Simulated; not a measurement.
Consider HgS in the zinc blende structure (space group F-43m, No. 216; a = 5.876 Å). Axes: x, y, z lie along the cube axes.

Structures relaxed with PBEsol, PAW, 420 eV (spin-orbit coupling left out).

Base:

Simulated powder pattern, Cu Kα1, λ = 1.54056 Å (kinematic, ideal powder, no thermal factors, no anomalous dispersion; the 10 strongest lines at most, above 2 %, up to 2θ = 90°):

```
2θ (°)  I/Imax (%)    hkl
------  ----------  -----
26.25          100  (111)
30.40           35  (200)
43.53           52  (220)
51.54           49  (311)
54.02         10.0  (222)
63.25          8.6  (400)
69.70           20  (331)
71.78           13  (420)
79.92           18  (422)
85.87           16  (333)
```

After one change:

Simulated powder pattern, Cu Kα1, λ = 1.54056 Å (kinematic, ideal powder, no thermal factors, no anomalous dispersion; the 10 strongest lines at most, above 2 %, up to 2θ = 90°):

```tsv
2θ (°)	I/Imax (%)
26.19	100
29.71	24
31.54	11
42.52	18
43.88	34
50.63	34
53.00	15
53.89	10.0
70.19	13
78.76	12
```

**Question.** Which of these changes matches the shifts?
A. uniaxial strain ε_yy = +1.45 %
B. isotropic strain −4.15 %
C. biaxial strain +2.26 %, plane normal [001], relaxed out of plane
D. tensor shear ε_yz = +0.64 %

**Answer.** C, biaxial strain +2.26 %, plane normal [001], relaxed out of plane. Its volume per atom is 25.58 Å³ against 25.36 Å³, and its space group is I-4m2 (No. 119).

Whether these cells are dynamically stable was not tested. The final runs are not spin-polarised.
